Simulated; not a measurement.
The reference is HfO2 in the fluorite structure (space group Fm-3m, No. 225; a = 5.0438 Å).

The other end (x = 1) is ZrO2 in the fluorite structure (space group Fm-3m, No. 225): 10.82 Å³/atom, gap 3.33 eV; this end may not be an ambient phase.

Computed with PBEsol (PAW; 420 eV plane waves; scalar-relativistic without spin-orbit coupling).

Before the change:

| Item | Value |
|---|---|
| Band gap | 3.69 eV |

It is then changed as follows: a fraction x = 0.5 of the Hf sites is given to Zr, ordered in a cell of 12 atoms (starting symmetry C2/m) and fully relaxed.

Starting cell:

```yaml
crystal:
  lattice:
    - [0.00000, -2.52698, -2.52698]
    - [-2.52698, -2.52698, 5.05396]
    - [-5.05396, 2.52698, -2.52698]
  atoms:
    - { symbol: Zr, position: [0.00000, 0.00000, 0.00000] }
    - { symbol: Hf, position: [0.50000, 0.00000, 0.50000] }
    - { symbol: Hf, position: [0.75000, 0.50000, 0.25000] }
    - { symbol: Zr, position: [0.25000, 0.50000, 0.75000] }
    - { symbol: O, position: [0.43750, 0.87500, 0.81250] }
    - { symbol: O, position: [0.93750, 0.87500, 0.31250] }
    - { symbol: O, position: [0.18750, 0.37500, 0.06250] }
    - { symbol: O, position: [0.68750, 0.37500, 0.56250] }
    - { symbol: O, position: [0.31250, 0.62500, 0.43750] }
    - { symbol: O, position: [0.81250, 0.62500, 0.93750] }
    - { symbol: O, position: [0.06250, 0.12500, 0.68750] }
    - { symbol: O, position: [0.56250, 0.12500, 0.18750] }
```

Question: Estimate the effect on the band gap.

Answer: The band gap decreases by 0.24 eV to 3.45 eV.

Question: How does this affect the deviation of the volume from the linear?

Answer: The deviation of the volume from the linear (Vegard-type) interpolation amounts to 0.0 %.

Each cell is one ordered arrangement of few atoms, which overstates ordering effects compared with a random alloy. Spin-orbit coupling, missing from the scalar runs, can matter with Hf. Whether these cells are dynamically stable was not tested. This is not the structure that HfO2 has at room temperature and ambient pressure. This is not the structure that ZrO2 has at room temperature and ambient pressure.
